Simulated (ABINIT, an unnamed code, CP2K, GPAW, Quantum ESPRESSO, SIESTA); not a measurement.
**SrBi3 (Pm-3m, 4 atoms in the cell) computed with different codes at matched settings**

Self-consistent single point, at a second geometry (lattice scaled by 0.98). First geometry:

```
CELL_PARAMETERS angstrom
      5.04969     0.00000     0.00000
      0.00000     5.04969     0.00000
      0.00000     0.00000     5.04969
ATOMIC_POSITIONS crystal
  Sr 0.00000 0.00000 0.00000
  Bi 0.50000 0.50000 0.00000
  Bi 0.00000 0.50000 0.50000
  Bi 0.50000 0.00000 0.50000
```

Shared settings, as the unnamed code writes them: kpoints.mp_grid.grid = 5 5 5; scf.occupations.method = gaussian; scf.occupations.width = 0.0073 Ry. Potentials and cutoffs stand in the table.

```
code                                                                                                                                      model  ΔF from the first geometry (meV/atom)  pressure (GPa)       cutoff
----------------  -----------------------------------------------------------------------------------------------------------------------------  -------------------------------------  --------------  -----------
Quantum ESPRESSO                                                          PBEsol, PseudoDojo standard norm-conserving (PBESOL) pseudopotentials                                   -5.8            0.97        70 Ry
ABINIT                                                           PBEsol, norm-conserving pseudopotentials (PseudoDojo nc-sr-04 PBEsol standard)                                   -5.8            0.96        68 Ry
GPAW                                                                                      PBEsol, GPAW PAW datasets PBEsol (made by gpaw-setup)                                   -4.4            1.10       600 eV
SIESTA            GGA PBEsol, numerical atomic orbitals DZP, PseudoDojo PBEsol standard norm-conserving potentials (rewritten from UPF to PSML)                                   11.9            2.95  grid 400 Ry
CP2K                                                                 PBEsol, GPW, DZVP-MOLOPT-SR-GTH basis, GTH-PBE potentials (GTH_POTENTIALS)                                   19.4            3.33  grid 500 Ry
unnamed                                                                                                         PBEsol, PAW files made with PBE                                   -4.9            1.05      default
```

On the unnamed code's run: spin-orbit coupling is off.

The spread over the programs that give each value: ΔF from the first geometry within 25.2 meV/atom; pressure within 2.37 GPa.

SIESTA and CP2K use small atom-centred bases, whose incompleteness enters pressures, forces and empty levels differently from a plane-wave cutoff. The unnamed code's pressure is given at a fixed set of plane waves, as the other plane-wave codes print theirs. In the pressure, SIESTA (by 1.94) and CP2K (by 2.32) lie more than 1 GPa from the median of the plane-wave programs.

The starting cell comes from a database of computed structures (which also holds hypothetical and non-ambient phases and stackings), without a prior relaxation at this level. Its lattice was rescaled by a random factor within 2.5 % of one. For this run, on top of that: lattice scaled by 0.98.

Left out of this page: Elk and FLEUR (not drawn, or without a comparable value).

Keys are those of the unnamed code.
